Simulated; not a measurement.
Here is the system:

A slab with vacuum along the third vector:

```yaml
crystal:
  lattice:
    - [5.02113, 0.00000, 0.00000]
    - [0.00000, 5.50951, 0.00000]
    - [0.00000, 0.00000, 27.00000]
  atoms:
    - { symbol: O, position: [0.34422, 0.24959, 0.30386] }
    - { symbol: O, position: [0.99006, 0.85132, 0.31651] }
    - { symbol: Si, position: [0.76398, 0.70716, 0.34422] }
    - { symbol: Si, position: [0.25097, 0.03243, 0.33522] }
    - { symbol: O, position: [0.47358, 0.80740, 0.34784] }
    - { symbol: O, position: [0.82306, 0.48005, 0.37834] }
    - { symbol: O, position: [0.14704, 0.09713, 0.39326] }
    - { symbol: Si, position: [0.99766, 0.32274, 0.41917] }
    - { symbol: O, position: [0.19209, 0.51899, 0.44598] }
    - { symbol: O, position: [0.78934, 0.20750, 0.45924] }
    - { symbol: O, position: [0.55384, 0.79876, 0.48800] }
    - { symbol: Si, position: [0.27089, 0.66141, 0.49664] }
    - { symbol: Si, position: [0.77089, 0.00526, 0.50336] }
    - { symbol: O, position: [0.05384, 0.86791, 0.51200] }
    - { symbol: O, position: [0.28934, 0.45917, 0.54076] }
    - { symbol: O, position: [0.69209, 0.14767, 0.55402] }
    - { symbol: Si, position: [0.49766, 0.34392, 0.58083] }
    - { symbol: O, position: [0.64704, 0.56953, 0.60674] }
    - { symbol: O, position: [0.32306, 0.18662, 0.62166] }
    - { symbol: O, position: [0.97358, 0.85926, 0.65216] }
    - { symbol: Si, position: [0.75097, 0.63424, 0.66478] }
    - { symbol: Si, position: [0.26398, 0.95950, 0.65578] }
    - { symbol: O, position: [0.49006, 0.81535, 0.68349] }
    - { symbol: O, position: [0.84422, 0.41708, 0.69614] }
```

Set-up: 24 atoms, O16Si8, 10.8 Å thick at the start; mesh 5x5x1; 0.025 eV smearing; dipole correction on; all atoms relaxed; symmetry of the start imposed; no spin, no spin-orbit, no U.

Problem. Estimate the ionisation potential (bulk valence edge below the top vacuum level) that PBE run with an electronic-structure code returns for this input.

Solution. 9.76 eV

Problem. Predict the electron affinity (the ionisation potential less the bulk band gap) from PBE.

Solution. 4.08 eV

Problem. Estimate the surface energy (mean of both faces) that PBE returns for this input.

Solution. 2.36 J/m^2
